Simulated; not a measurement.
Sensitivity of a calculation on a (001) slab of SnGe3 (cut from a parent of space group no. 139; 8 atoms in the cell) to its settings

```yaml
crystal:
  lattice:
    - [4.36400, 0.00000, 0.00000]
    - [0.00000, 4.36400, 0.00000]
    - [0.00000, 0.00000, 22.67450]
  atoms:
    - { symbol: Sn, position: [0.00000, 0.00000, 0.64718] }
    - { symbol: Sn, position: [0.50000, 0.50000, 0.45094] }
    - { symbol: Ge, position: [0.00000, 0.50000, 0.35282] }
    - { symbol: Ge, position: [0.50000, 0.00000, 0.35282] }
    - { symbol: Ge, position: [0.50000, 0.50000, 0.64718] }
    - { symbol: Ge, position: [0.50000, 0.00000, 0.54906] }
    - { symbol: Ge, position: [0.00000, 0.50000, 0.54906] }
    - { symbol: Ge, position: [0.00000, 0.00000, 0.45094] }
```

Base run A: LDA (PW92), PAW files made with PBE, self-consistent single point.

Its settings: kpoints.mp_grid.grid = 7 7 1; hamiltonian.xc = lda; hamiltonian.pseudopotentials = {kind: paw} (the program's default PAW files); scf.occupations.method = methfessel_paxton; scf.occupations.width = 0.1 eV.

The starting cell comes from a database of computed structures (which also holds hypothetical and non-ambient phases and stackings), without a prior relaxation at this level. The slab is cut from that crystal, and its faces are unrelaxed. Spin polarisation is off, though cut faces can carry moments; the slab shows no gap.

ΔF is the free energy per atom less that of run A. A dash stands where there is no value to compare (another energy zero or no entropy term, no result, no spin, no clean gap, or a mesh too coarse for one). Absolute energies have different zeros for different potentials, functionals, Hubbard and dispersion terms and are not compared across them.

Run A gave: largest force (eV/Å) 0.778; k-points 10; valence electrons 112.

Runs:
- B: kpoints.mp_grid.grid: 7 7 1 → 5 5 1; kpoints.mp_grid.shift: default → 0.5 0.5 0
- C: crystal.symmetry.detect: default → false
- D: 2 x 1 x 1 supercell, mesh divided and rounded up; kpoints.mp_grid.grid: 7 7 1 → 4 7 1
- E: efield.axis: default → 3; efield.dipole_correction: default → true
- F: scf.occupations.method: methfessel_paxton → gaussian; scf.occupations.width: 0.1 eV → 0.05 eV
- G: hamiltonian.pseudopotentials: {kind: paw} (the program's default PAW files) → {kind: paw_fr}; magnetization.noncollinear: default → true; magnetization.spin_orbit: default → true [LDA (PW92) with spin-orbit coupling]
- H: scf.occupations.width: 0.1 eV → 0.8 eV
- I: basis.precision: default → f64
- J: scf.mixing.preconditioner: default (the program chose LDOS) → kerker; scf.mixing.q_tf: default → 3

Task: What does run B change against A?

Result: The free energy rises by 4.7 meV/atom and the largest force goes from 0.778 to 0.808 eV/Å.

```tsv
run	ΔF (meV/atom)	largest force (eV/Å)	k-points	valence electrons
A	0.00	0.778	10	112
B	4.7	0.808	6	112
C	0.00	0.778	25	112
D	3.3	0.775	12	224
E	0.00	0.778	10	112
F	-0.19	0.774	10	112
G	–	0.789	10	112
H	-1.63	0.750	10	112
I	0.00	0.778	10	112
J	0.00	0.778	10	112
```

Keys are those of the program.
